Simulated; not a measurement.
**Smallest direct gap on the k points sampled of α-phase Li3N at several levels of theory**

No measured value is used here.

```
level (code)         value (eV)
-------------------  ----------
LDA               1.36
BLYP              1.56
PBE               1.26
r²SCAN            1.65
G0W0@HSE06           ?
```

Problem. Some entries are withheld; supply them.

Solution. 
- G0W0@HSE06, value (eV): 2.83

At these levels the smallest gap is indirect and lower: LDA 1.14, BLYP 1.35, PBE 1.05, r²SCAN 1.43, G0W0@HSE06 2.62 eV. Computed values are for a static lattice.  G0W0@HSE06: GW on a hybrid start was not checked against another program. Values are at the measured cell. Cutoffs differ between the levels. The program's density-functional and Hartree–Fock values are scalar-relativistic unless marked +SOC, with PAW data made under PBE.
